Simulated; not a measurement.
A frame of ab initio MD of amorphous Si39O78 on silicon (001) on the last leg of its preparation, 894 fs into this leg, kinetic temperature 1251 K, at a set volume with the middle 36 of the 72 crystal atoms held. The leg lasts 0.9 ps and starts with fresh velocities, so the frame isn't in equilibrium. It is a model cell: composition and starting density were chosen by hand.

```yaml
crystal:
  lattice:
    - [11.60360, 0.00000, 0.00000]
    - [0.00000, 11.60360, 0.00000]
    - [0.00000, 0.00000, 24.56960]
  atoms:
    - { symbol: Si, position: [0.15640, 0.18121, 0.00539] }
    - { symbol: Si, position: [0.19357, 0.50895, 0.02386] }
    - { symbol: Si, position: [0.14532, 0.84975, 0.01253] }
    - { symbol: Si, position: [0.51800, 0.18456, 0.00980] }
    - { symbol: Si, position: [0.46180, 0.47816, 0.01457] }
    - { symbol: Si, position: [0.51543, 0.82805, 0.01269] }
    - { symbol: Si, position: [0.74738, 0.16622, 0.00732] }
    - { symbol: Si, position: [0.84095, 0.47368, 0.00399] }
    - { symbol: Si, position: [0.77921, 0.83434, 0.02818] }
    - { symbol: Si, position: [0.17024, 0.01000, 0.07045] }
    - { symbol: Si, position: [0.16323, 0.32533, 0.06787] }
    - { symbol: Si, position: [0.16512, 0.68749, 0.06713] }
    - { symbol: Si, position: [0.49570, 0.01566, 0.06499] }
    - { symbol: Si, position: [0.50724, 0.33197, 0.07298] }
    - { symbol: Si, position: [0.50598, 0.65270, 0.06269] }
    - { symbol: Si, position: [0.82210, 0.01617, 0.06533] }
    - { symbol: Si, position: [0.83339, 0.31557, 0.06173] }
    - { symbol: Si, position: [0.83021, 0.65659, 0.07173] }
    - { symbol: Si, position: [0.00000, 0.00000, 0.12353] }
    - { symbol: Si, position: [0.00000, 0.33334, 0.12353] }
    - { symbol: Si, position: [0.00000, 0.66669, 0.12353] }
    - { symbol: Si, position: [0.33334, 0.00000, 0.12353] }
    - { symbol: Si, position: [0.33334, 0.33334, 0.12353] }
    - { symbol: Si, position: [0.33334, 0.66669, 0.12353] }
    - { symbol: Si, position: [0.66669, 0.00000, 0.12353] }
    - { symbol: Si, position: [0.66669, 0.33334, 0.12353] }
    - { symbol: Si, position: [0.66669, 0.66669, 0.12353] }
    - { symbol: Si, position: [0.00000, 0.16667, 0.17916] }
    - { symbol: Si, position: [0.00000, 0.50002, 0.17916] }
    - { symbol: Si, position: [0.00000, 0.83336, 0.17916] }
    - { symbol: Si, position: [0.33334, 0.16667, 0.17916] }
    - { symbol: Si, position: [0.33334, 0.50002, 0.17916] }
    - { symbol: Si, position: [0.33334, 0.83336, 0.17916] }
    - { symbol: Si, position: [0.66669, 0.16667, 0.17916] }
    - { symbol: Si, position: [0.66669, 0.50002, 0.17916] }
    - { symbol: Si, position: [0.66669, 0.83336, 0.17916] }
    - { symbol: Si, position: [0.16667, 0.16667, 0.23484] }
    - { symbol: Si, position: [0.16667, 0.50002, 0.23484] }
    - { symbol: Si, position: [0.16667, 0.83336, 0.23484] }
    - { symbol: Si, position: [0.50002, 0.16667, 0.23484] }
    - { symbol: Si, position: [0.50002, 0.50002, 0.23484] }
    - { symbol: Si, position: [0.50002, 0.83336, 0.23484] }
    - { symbol: Si, position: [0.83336, 0.16667, 0.23484] }
    - { symbol: Si, position: [0.83336, 0.50002, 0.23484] }
    - { symbol: Si, position: [0.83336, 0.83336, 0.23484] }
    - { symbol: Si, position: [0.16667, 0.00000, 0.29048] }
    - { symbol: Si, position: [0.16667, 0.33334, 0.29048] }
    - { symbol: Si, position: [0.16667, 0.66669, 0.29048] }
    - { symbol: Si, position: [0.50002, 0.00000, 0.29048] }
    - { symbol: Si, position: [0.50002, 0.33334, 0.29048] }
    - { symbol: Si, position: [0.50002, 0.66669, 0.29048] }
    - { symbol: Si, position: [0.83336, 0.00000, 0.29048] }
    - { symbol: Si, position: [0.83336, 0.33334, 0.29048] }
    - { symbol: Si, position: [0.83336, 0.66669, 0.29048] }
    - { symbol: Si, position: [0.00485, 0.98634, 0.34531] }
    - { symbol: Si, position: [0.98508, 0.33055, 0.35143] }
    - { symbol: Si, position: [0.99518, 0.66980, 0.34424] }
    - { symbol: Si, position: [0.33154, 0.98387, 0.35042] }
    - { symbol: Si, position: [0.34650, 0.32220, 0.34502] }
    - { symbol: Si, position: [0.33669, 0.66638, 0.33956] }
    - { symbol: Si, position: [0.66648, 0.00206, 0.33652] }
    - { symbol: Si, position: [0.66171, 0.36109, 0.34999] }
    - { symbol: Si, position: [0.65369, 0.66562, 0.34146] }
    - { symbol: Si, position: [0.98449, 0.16056, 0.40996] }
    - { symbol: Si, position: [0.00651, 0.55061, 0.42083] }
    - { symbol: Si, position: [0.06817, 0.83730, 0.40279] }
    - { symbol: Si, position: [0.36812, 0.14096, 0.40434] }
    - { symbol: Si, position: [0.37277, 0.49148, 0.39371] }
    - { symbol: Si, position: [0.30277, 0.81398, 0.40276] }
    - { symbol: Si, position: [0.65052, 0.15725, 0.40998] }
    - { symbol: Si, position: [0.62601, 0.44571, 0.44257] }
    - { symbol: Si, position: [0.69096, 0.85355, 0.39645] }
    - { symbol: Si, position: [0.71090, 0.86186, 0.51785] }
    - { symbol: Si, position: [0.64158, 0.58787, 0.67047] }
    - { symbol: Si, position: [0.44106, 0.49307, 0.77433] }
    - { symbol: Si, position: [0.95977, 0.45746, 0.76478] }
    - { symbol: Si, position: [0.94228, 0.88767, 0.88873] }
    - { symbol: Si, position: [0.89509, 0.12314, 0.73313] }
    - { symbol: Si, position: [0.97606, 0.34081, 0.86148] }
    - { symbol: Si, position: [0.17583, 0.16376, 0.49482] }
    - { symbol: Si, position: [0.22095, 0.58099, 0.63309] }
    - { symbol: Si, position: [0.17515, 0.84552, 0.82055] }
    - { symbol: Si, position: [0.98390, 0.29644, 0.65975] }
    - { symbol: Si, position: [0.55677, 0.22097, 0.87622] }
    - { symbol: Si, position: [0.62575, 0.46092, 0.91564] }
    - { symbol: Si, position: [0.78778, 0.03426, 0.44809] }
    - { symbol: Si, position: [0.57259, 0.68123, 0.84547] }
    - { symbol: Si, position: [0.09709, 0.24679, 0.77619] }
    - { symbol: Si, position: [0.00727, 0.51195, 0.96470] }
    - { symbol: Si, position: [0.22024, 0.18264, 0.67773] }
    - { symbol: Si, position: [0.81065, 0.90768, 0.77688] }
    - { symbol: Si, position: [0.22017, 0.95303, 0.70126] }
    - { symbol: Si, position: [0.53800, 0.01758, 0.56651] }
    - { symbol: Si, position: [0.43681, 0.07598, 0.68276] }
    - { symbol: Si, position: [0.81282, 0.60704, 0.49698] }
    - { symbol: Si, position: [0.35753, 0.86411, 0.52138] }
    - { symbol: Si, position: [0.19216, 0.59572, 0.77101] }
    - { symbol: Si, position: [0.08672, 0.74821, 0.63260] }
    - { symbol: Si, position: [0.36078, 0.63311, 0.56542] }
    - { symbol: Si, position: [0.25029, 0.50292, 0.47047] }
    - { symbol: Si, position: [0.63468, 0.08957, 0.76677] }
    - { symbol: Si, position: [0.90084, 0.77400, 0.96384] }
    - { symbol: Si, position: [0.33374, 0.88078, 0.92776] }
    - { symbol: Si, position: [0.46714, 0.40394, 0.59490] }
    - { symbol: Si, position: [0.91657, 0.14549, 0.95044] }
    - { symbol: Si, position: [0.61098, 0.27796, 0.54582] }
    - { symbol: Si, position: [0.86563, 0.69553, 0.70590] }
    - { symbol: Si, position: [0.28253, 0.35896, 0.55544] }
    - { symbol: Si, position: [0.80176, 0.42674, 0.59495] }
    - { symbol: Si, position: [0.15496, 0.89061, 0.52642] }
    - { symbol: Si, position: [0.36981, 0.15117, 0.93350] }
    - { symbol: O, position: [0.97969, 0.64877, 0.94845] }
    - { symbol: O, position: [0.92789, 0.62898, 0.46529] }
    - { symbol: O, position: [0.95247, 0.22327, 0.89198] }
    - { symbol: O, position: [0.27258, 0.61904, 0.51491] }
    - { symbol: O, position: [0.51042, 0.50894, 0.41909] }
    - { symbol: O, position: [0.17131, 0.84082, 0.67226] }
    - { symbol: O, position: [0.65221, 0.57350, 0.87515] }
    - { symbol: O, position: [0.00236, 0.14196, 0.76992] }
    - { symbol: O, position: [0.72882, 0.30696, 0.57252] }
    - { symbol: O, position: [0.75754, 0.72814, 0.52762] }
    - { symbol: O, position: [0.34652, 0.18072, 0.66012] }
    - { symbol: O, position: [0.69853, 0.55590, 0.46576] }
    - { symbol: O, position: [0.06644, 0.86664, 0.86183] }
    - { symbol: O, position: [0.59915, 0.14037, 0.54693] }
    - { symbol: O, position: [0.58099, 0.15338, 0.93687] }
    - { symbol: O, position: [0.40389, 0.99691, 0.53828] }
    - { symbol: O, position: [0.89325, 0.36737, 0.81064] }
    - { symbol: O, position: [0.33285, 0.50669, 0.99661] }
    - { symbol: O, position: [0.43664, 0.81072, 0.95924] }
    - { symbol: O, position: [0.85504, 0.78091, 0.75597] }
    - { symbol: O, position: [0.89895, 0.55158, 0.72022] }
    - { symbol: O, position: [0.75946, 0.15679, 0.75118] }
    - { symbol: O, position: [0.93981, 0.43062, 0.40018] }
    - { symbol: O, position: [0.13810, 0.04343, 0.52699] }
    - { symbol: O, position: [0.64905, 0.80958, 0.00019] }
    - { symbol: O, position: [0.74138, 0.47733, 0.64838] }
    - { symbol: O, position: [0.29890, 0.87789, 0.86034] }
    - { symbol: O, position: [0.18293, 0.45671, 0.60074] }
    - { symbol: O, position: [0.72151, 0.70001, 0.68425] }
    - { symbol: O, position: [0.31625, 0.55758, 0.79598] }
    - { symbol: O, position: [0.21425, 0.58201, 0.70398] }
    - { symbol: O, position: [0.18707, 0.72169, 0.78884] }
    - { symbol: O, position: [0.23193, 0.20070, 0.94757] }
    - { symbol: O, position: [0.16639, 0.05038, 0.66235] }
    - { symbol: O, position: [0.52941, 0.12333, 0.72625] }
    - { symbol: O, position: [0.39590, 0.81801, 0.45895] }
    - { symbol: O, position: [0.61032, 0.34963, 0.87565] }
    - { symbol: O, position: [0.89547, 0.98132, 0.73660] }
    - { symbol: O, position: [0.83170, 0.92546, 0.40712] }
    - { symbol: O, position: [0.91377, 0.00837, 0.92687] }
    - { symbol: O, position: [0.95741, 0.72683, 0.66067] }
    - { symbol: O, position: [0.20762, 0.23009, 0.54999] }
    - { symbol: O, position: [0.36525, 0.00693, 0.92467] }
    - { symbol: O, position: [0.00735, 0.45375, 0.90334] }
    - { symbol: O, position: [0.72847, 0.46977, 0.96288] }
    - { symbol: O, position: [0.90576, 0.18350, 0.67204] }
    - { symbol: O, position: [0.28061, 0.13738, 0.45428] }
    - { symbol: O, position: [0.01398, 0.86377, 0.98751] }
    - { symbol: O, position: [0.35869, 0.97236, 0.71024] }
    - { symbol: O, position: [0.92873, 0.37011, 0.61272] }
    - { symbol: O, position: [0.82852, 0.88934, 0.84382] }
    - { symbol: O, position: [0.59866, 0.89805, 0.55261] }
    - { symbol: O, position: [0.61484, 0.14879, 0.82339] }
    - { symbol: O, position: [0.50489, 0.03503, 0.63433] }
    - { symbol: O, position: [0.02457, 0.33815, 0.72613] }
    - { symbol: O, position: [0.11046, 0.52074, 0.45652] }
    - { symbol: O, position: [0.52178, 0.61508, 0.78923] }
    - { symbol: O, position: [0.61498, 0.33047, 0.48099] }
    - { symbol: O, position: [0.06218, 0.53914, 0.78893] }
    - { symbol: O, position: [0.78847, 0.97411, 0.51697] }
    - { symbol: O, position: [0.10385, 0.31162, 0.82996] }
    - { symbol: O, position: [0.50579, 0.13478, 0.42366] }
    - { symbol: O, position: [0.09162, 0.21500, 0.45033] }
    - { symbol: O, position: [0.64008, 0.83327, 0.45796] }
    - { symbol: O, position: [0.67788, 0.95648, 0.76560] }
    - { symbol: O, position: [0.41057, 0.22137, 0.88465] }
    - { symbol: O, position: [0.21778, 0.23499, 0.74039] }
    - { symbol: O, position: [0.50985, 0.47930, 0.95091] }
    - { symbol: O, position: [0.41716, 0.76861, 0.56031] }
    - { symbol: O, position: [0.22520, 0.83342, 0.95958] }
    - { symbol: O, position: [0.87759, 0.15062, 0.44833] }
    - { symbol: O, position: [0.08900, 0.82039, 0.57234] }
    - { symbol: O, position: [0.84868, 0.49735, 0.54172] }
    - { symbol: O, position: [0.02677, 0.13422, 0.99010] }
    - { symbol: O, position: [0.16594, 0.92507, 0.76565] }
    - { symbol: O, position: [0.12155, 0.25354, 0.65265] }
    - { symbol: O, position: [0.04088, 0.88514, 0.47394] }
    - { symbol: O, position: [0.47228, 0.53824, 0.55446] }
```

Calculation: PBE, scalar-relativistic without spin-orbit coupling (plane waves to 420 eV, PAW). Sampling: the zone centre alone; Fermi-Dirac width 0.1 eV; no spin polarisation.

Q: What forces act on the atoms?

A: 
```csv
atom,Fx,Fy,Fz
Si1,0.73,-1.65,0.03
Si2,-0.24,-0.45,-1.04
Si3,-1.36,0.21,0.68
Si4,-0.31,-1.71,-1.90
Si5,1.43,1.62,-0.14
Si6,-1.16,0.26,2.09
Si7,0.90,0.17,0.42
Si8,-1.66,0.35,2.32
Si9,-0.29,-0.77,0.06
Si10,0.06,0.52,-0.95
Si11,0.74,1.96,0.49
Si12,0.31,-1.17,0.82
Si13,0.71,-0.94,-0.12
Si14,-1.27,-0.37,-0.61
Si15,-0.91,0.53,1.09
Si16,0.44,-0.34,0.16
Si17,-0.56,0.00,0.95
Si18,0.24,-0.46,-0.47
Si19,-0.49,0.35,-0.56
Si20,-0.57,-0.38,-0.36
Si21,0.08,0.04,-0.04
Si22,0.27,0.22,0.09
Si23,-0.22,-0.64,0.04
Si24,0.45,0.27,-0.51
Si25,-0.90,0.25,0.05
Si26,1.72,0.38,0.42
Si27,-0.52,-0.66,0.25
Si28,0.01,-0.01,0.06
Si29,0.07,0.01,-0.10
Si30,-0.14,-0.08,-0.05
Si31,0.04,0.10,0.13
Si32,-0.32,0.13,-0.08
Si33,0.26,-0.24,0.03
Si34,-0.19,-0.18,0.10
Si35,-0.08,0.11,0.16
Si36,-0.06,-0.02,0.05
Si37,0.02,-0.08,0.03
Si38,0.09,-0.08,-0.01
Si39,0.12,0.11,-0.13
Si40,0.10,-0.01,-0.12
Si41,0.10,-0.11,-0.17
Si42,0.03,0.37,-0.40
Si43,-0.05,0.05,-0.04
Si44,0.08,-0.08,-0.13
Si45,0.08,0.10,-0.24
Si46,0.51,0.23,-0.02
Si47,-0.13,0.17,1.21
Si48,-0.55,-0.15,-0.43
Si49,-1.12,-0.40,-0.43
Si50,0.90,0.11,-0.34
Si51,-0.59,0.34,-1.63
Si52,1.11,-0.32,-0.69
Si53,-0.73,0.27,0.31
Si54,-1.33,0.03,-0.19
Si55,0.00,1.27,0.93
Si56,0.06,-0.29,0.70
Si57,1.84,0.72,1.37
Si58,0.24,-0.23,-0.98
Si59,-1.50,-0.93,0.80
Si60,-0.41,-0.85,1.51
Si61,-0.84,1.10,0.68
Si62,0.96,-1.08,0.43
Si63,2.90,0.66,1.25
Si64,3.92,1.41,-2.88
Si65,-3.50,0.41,-2.27
Si66,0.31,0.38,2.08
Si67,0.96,1.06,-1.29
Si68,0.38,1.05,0.32
Si69,0.03,0.69,0.24
Si70,-2.13,-0.38,-1.47
Si71,0.14,0.00,-1.61
Si72,0.50,-1.22,-0.63
Si73,-1.26,-3.18,-1.59
Si74,-0.18,-1.32,-0.65
Si75,-0.21,1.62,0.44
Si76,0.03,1.42,-1.74
Si77,-3.58,1.03,1.20
Si78,-4.86,-1.73,-1.90
Si79,2.59,1.47,3.71
Si80,-0.02,-3.22,1.68
Si81,-1.37,-0.28,0.30
Si82,2.61,1.05,0.34
Si83,3.23,-2.17,-0.11
Si84,0.07,-2.30,1.49
Si85,0.97,2.16,0.39
Si86,0.98,0.58,2.50
Si87,0.50,-0.60,-0.25
Si88,0.79,-1.97,-5.16
Si89,2.06,1.23,-0.57
Si90,-3.08,-1.38,0.63
Si91,0.26,-0.67,1.05
Si92,-1.44,-2.74,2.59
Si93,-3.12,1.66,1.11
Si94,-2.03,1.32,2.22
Si95,-2.29,-0.51,3.10
Si96,0.15,0.79,-1.26
Si97,0.66,-2.56,-2.22
Si98,2.59,1.08,0.03
Si99,2.53,-0.28,0.40
Si100,-0.05,-0.08,2.65
Si101,2.24,0.92,-1.53
Si102,3.86,-0.04,-2.10
Si103,-0.62,-3.14,-2.59
Si104,-0.07,0.31,-0.80
Si105,-1.06,-1.93,-2.05
Si106,-3.25,2.08,-0.63
Si107,-2.30,-1.94,-0.06
Si108,-2.07,1.19,0.00
Si109,0.38,-2.23,-1.49
Si110,-2.73,3.78,-3.09
Si111,-2.01,-2.40,6.01
O112,-1.07,1.22,0.78
O113,0.35,0.01,-1.20
O114,-1.18,-0.79,1.57
O115,-0.72,-0.58,-1.92
O116,-1.79,-0.30,0.12
O117,-1.11,-2.86,-1.76
O118,-0.85,-0.37,0.30
O119,3.26,1.87,2.39
O120,3.47,2.12,1.72
O121,1.30,-0.37,0.16
O122,4.24,-0.38,-0.31
O123,0.63,-0.36,-0.06
O124,0.85,-0.01,-1.10
O125,-0.74,-2.59,0.06
O126,0.63,0.73,-1.17
O127,1.49,-0.59,0.29
O128,-0.32,2.53,-1.91
O129,-3.91,-0.06,0.62
O130,0.04,-0.08,-1.52
O131,-0.14,-0.71,0.51
O132,-0.18,-0.57,1.69
O133,1.07,0.22,-0.49
O134,0.74,-0.11,-0.48
O135,0.37,-2.09,-0.25
O136,2.02,0.54,-0.49
O137,-1.06,1.55,-0.07
O138,-2.06,-2.22,-1.15
O139,1.44,0.11,0.06
O140,2.54,-0.52,0.14
O141,0.17,-1.85,0.17
O142,-0.26,-0.64,-0.72
O143,-1.10,3.35,2.00
O144,0.43,-0.84,0.53
O145,0.59,1.70,1.64
O146,0.19,-0.05,0.78
O147,-1.81,0.59,-0.84
O148,0.36,0.06,-0.12
O149,-0.23,0.57,-0.25
O150,-1.64,-0.51,1.32
O151,0.18,0.55,-1.59
O152,1.03,0.87,-1.24
O153,1.38,3.27,0.58
O154,1.21,6.53,1.03
O155,-0.63,-2.44,-2.23
O156,-0.21,-0.73,-1.07
O157,0.09,-0.26,0.83
O158,1.62,-0.16,0.35
O159,0.02,-1.21,1.18
O160,-0.03,0.45,-0.26
O161,0.18,0.47,0.85
O162,1.01,1.02,-1.28
O163,0.75,-0.05,1.52
O164,-2.10,1.41,3.60
O165,3.28,-2.00,-5.74
O166,-2.02,3.42,1.33
O167,3.86,-0.89,1.42
O168,-0.09,-0.88,0.26
O169,0.06,0.13,0.25
O170,0.95,-0.88,-0.06
O171,1.22,1.55,-2.55
O172,-0.01,1.38,2.33
O173,0.67,0.20,0.00
O174,-2.43,0.24,-0.89
O175,0.98,1.06,-0.18
O176,-0.12,-1.20,0.34
O177,2.22,2.39,-5.00
O178,-0.83,-0.94,2.36
O179,0.37,-0.56,-0.21
O180,-0.99,-1.63,1.14
O181,-0.63,-0.14,0.06
O182,-2.58,-1.92,1.70
O183,-0.98,-1.21,2.37
O184,-1.31,1.99,-0.11
O185,0.67,1.24,0.28
O186,0.77,1.78,-0.42
O187,-3.55,2.56,-2.62
O188,2.35,-1.75,-1.85
O189,-0.99,-0.17,1.18
```
(forces in eV/Å)
